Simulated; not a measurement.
An input for PtTe2 alone, frozen as in the stack (PtTe2 octahedral (1T)):

Input:
```yaml
crystal:
  lattice:
    - [3.873406423, 0.0, 0.0]
    - [-1.936703212, 3.354468361, 0.0]
    - [0.0, 0.0, 29.08]
  atoms:
    - { symbol: Te, position: [0.0, 0.0, 0.617187081] }
    - { symbol: Pt, position: [0.333333333, 0.666666667, 0.667818569] }
    - { symbol: Te, position: [0.666666667, 0.333333333, 0.718461221] }
  symmetry: { detect: true }
basis:
  ecutwfc: 420
  ecutrho_ratio: 4
  xc_grid: 2
kpoints:
  mp_grid: { grid: [12, 12, 1] }
hamiltonian:
  xc: pbe
  dispersion: none
  pseudopotentials: { kind: paw }
scf:
  n_extra_bands: 15
  occupations: { method: fermi_dirac, width: 0.05 }
output:
  forces: true
  eigenvalues: true
efield:
  axis: 3
  dipole_correction: true
```

Calculation: PBE (plane waves to 420 eV, PAW). Spin–orbit coupling is left out. Its k-point mesh 12×12×1, Fermi–Dirac width 0.05 eV. A dipole correction is on.

Problem. What does the end of the output print (band table and long remarks left out, numbers rounded to eight decimals)?

Solution. 
```
SCF converged after 7 iterations
Free energy (F): -26483.914923 eV
Harris-Foulkes:  -26483.914923 eV  (|F-HF|=2.07e-8)
Internal energy: -26483.913147 eV  (E = F + TS)
E sigma→0 (E₀):  -26483.914035 eV
Entropy (-TS):   -0.001776 eV (-0.592 meV/atom)
Fermi energy:    -0.758196 eV
Dipole field:    D = 0.000074 V/Å  (p = 0.000154 e·Å, saw-weighted, corrected)
Work function:   Φ+ = 4.2536 eV   Φ− = 4.2558 eV
Levels:          The Fermi level and band energies are counted from a zero that moves with the ramp; work functions are not
--- Per-component energies (eV) ---
  E_band       = -1417.934793
  E_kinetic    = 1000.812153
  E_local      = -64994.226036  (includes V_loc(G=0)·N_el)
  E_nonlocal   = -421.604078
  E_hartree    = 32279.460805
  E_xc         = -511.165225
  E_vxc        = -512.146237  (∫ρ·V_xc dr)
  E_paw        = -18779.333435  (= ΣΔE_a)
  E_vpaw       = -1049.699815  (= ΣTr[D̂ρ^β])
  E_aug_tail   = -0.000178  (compensation charges beyond the density's cutoff)
  E_efield     = 0.000000  (sawtooth field / dipole correction)
  E_vefield    = 0.000000  (∫n·V_field dr)
  E_ewald      = 24942.142846
  E_smearing   = -0.001776  (= −TS)
  E_closure    = 0.000000  (closes the sum)
  Σ components = -26483.914923   (vs F -26483.914923, Δ=0.00e0)
--- Forces (eV/Å), atoms counted from 1 ---
  atom   1  Te     0.00000000     0.00000000     0.00019835
  atom   2  Pt     0.00000000    0.00000000     0.00216898
  atom   3  Te     0.00000000    0.00000000    -0.00237868
  max |Σ_I F_I| component: 1.14e-5 eV/Å
```

Cost: around 10 core-seconds (rough).
